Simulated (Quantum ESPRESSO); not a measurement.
Troubleshooting Quantum ESPRESSO: a failed run on Zn (P2_1/m, 2 atoms in the cell). The aim is a self-consistent single point with DFT, PBE, plane waves, PSlibrary PAW (PBE) pseudopotentials.

Input as run:

```fortran
&control
  calculation = 'scf'
  prefix = 'run'
  outdir = './tmp'
  pseudo_dir = './'
  verbosity = 'high'
  tprnfor = .true.
  tstress = .true.
/
&system
  ibrav = 0
  nat = 2
  ntyp = 1
  ecutwfc = 50
  ecutrho = 300
  occupations = 'smearing'
  smearing = 'mp'
  degauss = 0.0036749
  conv_thr = 1e-10
/
&electrons
/
ATOMIC_SPECIES
Zn    65.3800  Zn.pbe-dn-kjpaw_psl.1.0.0.UPF
ATOMIC_POSITIONS crystal
Zn    0.3403570000    0.6755970000    0.2499730000
Zn    0.6596430000    0.3244030000    0.7500270000
K_POINTS automatic
13 13 6  0 0 0
CELL_PARAMETERS angstrom
   2.6143600000     0.0000000000     0.0000000000
  -1.3071800000     2.2641020000     0.0000000000
   0.0000000000     0.0000000000     4.8731600000
```

Output, abridged:

```
     This program is part of the open-source Quantum ESPRESSO suite
     for quantum simulation of materials; please cite

 %%%%%%%%%%%%%%%%%%%%%%%%%%%%%%%%%%%%%%%%%%%%%%%%%%%%%%%%%%%%%%%%%%%%%%%%%%%%%%
     Error in routine  read_namelists (1):
      bad line in namelist &system: "  conv_thr = 1e-10" (error could be in the previous line)
 %%%%%%%%%%%%%%%%%%%%%%%%%%%%%%%%%%%%%%%%%%%%%%%%%%%%%%%%%%%%%%%%%%%%%%%%%%%%%%

     stopping ...
```

Q: Read the log: what does the program object to, and what is the fix?

A: The fault is a keyword in the wrong namelist. Each namelist knows its own keys alone. To fix it, move `conv_thr` from `&system` to `&electrons`. The program stopped before any SCF iteration.

The sound input it was made from differs as follows (other fixes are possible):
```diff
   degauss = 0.0036749
-  conv_thr = 1e-10
 /
 &electrons
+  conv_thr = 1e-10
 /
```

With that input, the run converged in 9 iterations: free energy E − TS -6631.9634 eV; Fermi level (on the code's own zero) 11.84 eV; pressure 1.85 GPa; largest force (vector length) 0.030 eV/Å (DFT, PBE, plane waves, PSlibrary PAW (PBE) pseudopotentials).

On the sound input: the starting cell comes from a database of computed structures (which also holds hypothetical and non-ambient phases and stackings), without a prior relaxation at this level. Its atoms were displaced at random from the sites of space group no. 194.
